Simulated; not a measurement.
Take CdS in the zinc blende structure (space group F-43m, No. 216; a = 5.824 Å) as the base.

One thing is altered: Pt replaces 25.0 % of the S, ordered in a cell of 8 atoms (starting symmetry Cm) and fully relaxed.

The other end (x = 1) is CdPt in the zinc blende structure (space group F-43m, No. 216; a hypothetical phase, not in the database extracts checked): 27.08 Å³/atom, gap zero; this end may not be an ambient phase.

Levels (PAW): PBEsol (420 eV, spin-orbit coupling left out); r2SCAN (500 eV, no spin-orbit coupling); HSE06 (420 eV, spin-orbit coupling left out).

One geometry, relaxed with PBEsol, under each level:

| level | band gap | pressure |
|---|---|---|
| PBEsol | 0.66 eV | 0.00 GPa |
| r2SCAN | 0.95 eV | 1.65 GPa |
| HSE06 | 1.27 eV | – |

Single points use the geometry relaxed with PBEsol. Their cutoffs differ, which shifts pressures a little. HSE06 gaps are upper bounds (no full band path). Each cell is one ordered arrangement of few atoms, which overstates ordering effects compared with a random alloy. Spin-orbit coupling, missing from the scalar runs, can matter with Pt. Whether these cells are dynamically stable was not tested. The final runs are not spin-polarised.
